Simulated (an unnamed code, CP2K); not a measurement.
A CP2K input for a self-consistent single point of a (001) slab of Al2Au (cut from a parent of space group no. 225; 6 atoms in the cell) (DFT PBE, GPW, DZVP-MOLOPT-SR-GTH basis, GTH-PBE potentials (GTH_POTENTIALS)):

```
&GLOBAL
  PROJECT run
  RUN_TYPE ENERGY_FORCE
  PRINT_LEVEL MEDIUM
&END GLOBAL
&FORCE_EVAL
  METHOD Quickstep
  STRESS_TENSOR ANALYTICAL
  &DFT
    BASIS_SET_FILE_NAME BASIS_MOLOPT
    POTENTIAL_FILE_NAME GTH_POTENTIALS
    &QS
      METHOD GPW
      EPS_DEFAULT 1E-10
    &END QS
    &MGRID
      CUTOFF 500
      REL_CUTOFF 60
      NGRIDS 5
    &END MGRID
    &SCF
      SCF_GUESS ATOMIC
      EPS_SCF 1E-6
      MAX_SCF 100
      ADDED_MOS 7
      &DIAGONALIZATION
        ALGORITHM STANDARD
      &END DIAGONALIZATION
      &MIXING
        METHOD BROYDEN_MIXING
        ALPHA 0.2
        NBUFFER 8
        BETA 1
      &END MIXING
      &SMEAR ON
        METHOD FERMI_DIRAC
        ELECTRONIC_TEMPERATURE [K] 1160.45
      &END SMEAR
    &END SCF
    &KPOINTS
      SCHEME MONKHORST-PACK 10 10 1
      GAMMA_CENTERED T
    &END KPOINTS
    &XC
      &XC_FUNCTIONAL PBE
      &END XC_FUNCTIONAL
    &END XC
    &PRINT
      &MO
        EIGENVALUES T
        OCCUPATION_NUMBERS T
        NDIGITS 8
        FILENAME mo
        &EACH
          QS_SCF 0
        &END EACH
        ADD_LAST NUMERIC
      &END MO
      &MULLIKEN ON
      &END MULLIKEN
    &END PRINT
  &END DFT
  &SUBSYS
    &CELL
      ABC 4.13772300 5.85162398 20.50350000
      ALPHA_BETA_GAMMA 90.00000000 90.00000000 135.00000000
      PERIODIC XYZ
    &END CELL
    &COORD
      SCALED
      Al       0.50000000     0.00000000     0.53661100
      Al       0.50000000     0.50000000     0.53661100
      Al       0.50000000     0.50000000     0.39017700
      Al       0.50000000     0.00000000     0.39017700
      Au       0.00000000     0.00000000     0.60982300
      Au       1.00000000     0.50000000     0.46339400
    &END COORD
    &KIND Al
      BASIS_SET DZVP-MOLOPT-SR-GTH-q3
      POTENTIAL GTH-PBE-q3
    &END KIND
    &KIND Au
      BASIS_SET DZVP-MOLOPT-SR-GTH-q11
      POTENTIAL GTH-PBE-q11
    &END KIND
  &END SUBSYS
  &PRINT
    &FORCES ON
    &END FORCES
    &STRESS_TENSOR ON
    &END STRESS_TENSOR
  &END PRINT
&END FORCE_EVAL
```

**Question.** Give the unnamed-code input for the same structure, mesh, smearing and functional.

**Answer.** One input that does it (others would too):

Unnamed-code input:
```yaml
crystal:
  lattice:
    - [4.137723, 0.000000, 0.000000]
    - [-4.137723, 4.137723, 0.000000]
    - [0.000000, 0.000000, 20.503500]
  atoms:
    - { symbol: Al, position_ang: [2.068862, 0.000000, 11.002404] }
    - { symbol: Al, position_ang: [0.000000, 2.068862, 11.002404] }
    - { symbol: Al, position_ang: [0.000000, 2.068862, 7.999994] }
    - { symbol: Al, position_ang: [2.068862, 0.000000, 7.999994] }
    - { symbol: Au, position_ang: [0.000000, 0.000000, 12.503506] }
    - { symbol: Au, position_ang: [2.068862, 2.068862, 9.501199] }
kpoints:
  mp_grid: { grid: [10, 10, 1] }
hamiltonian:
  xc: pbe
  pseudopotentials: { paw: { folder: ./paw }, kind: paw }
scf:
  occupations: { method: fermi_dirac, width: 0.1 eV }
output:
  forces: true
  eigenvalues: true
  stress: true
```

Basis, cutoffs, solver keys and any potentials are the target program's own. This input uses DFT, PBE, plane waves, PAW files.

The starting cell comes from a database of computed structures (which also holds hypothetical and non-ambient phases and stackings), without a prior relaxation at this level. The slab is cut from that crystal, and its faces are unrelaxed. Its lattice was rescaled in the plane by a random factor within 2.5 % of one. For this run, on top of that: lattice scaled in the plane by 0.98.
